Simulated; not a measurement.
# A computed series for BaLiF3: element substitutions

Consider BaLiF$_{3}$ in the cubic perovskite structure (space group Pm-3m, No. 221; a cell from a computed database, its experimental status unchecked).

```
BaLiF3
1.0
    3.95847     0.00000     0.00000
    0.00000     3.95847     0.00000
    0.00000     0.00000     3.95847
Ba Li F
1 1 3
Direct
  0.00000   0.00000   0.00000
  0.50000   0.50000   0.50000
  0.00000   0.50000   0.50000
  0.50000   0.00000   0.50000
  0.50000   0.50000   0.00000
```

Each row replaces one element on all its sites; cell and atoms are relaxed.

Method: DFT with PBEsol, PAW potentials and a 420 eV plane-wave cutoff, no spin-orbit coupling.

| change | volume per atom | band gap |
|---|---|---|
| base | 12.41 Å³ | 6.62 eV |
| Ba → Be | [?] | [?] |
| F → O | 12.58 Å³ | zero |
| F → Br | [?] | [?] |

Complete the table.


- Ba → Be, volume per atom: 8.50 Å³
- Ba → Be, band gap: 1.74 eV
- F → Br, volume per atom: 26.36 Å³
- F → Br, band gap: 3.35 eV

BaLiO3 was run spin-polarised and is ferromagnetic here, with 3 μB per cell, mostly on oxygen; other magnetic orders were not ruled out. The other three compounds were run without spin polarisation. Stability against distortions was not tested. As relaxed here, LiBeF3 and BaLiBr3 are hypothetical phases, not in the database extracts checked. For BaLiO3 in this form, whether it has been made was not checked. Many cubic perovskites are stable only at high temperature; tilts and polar distortions were not tested.
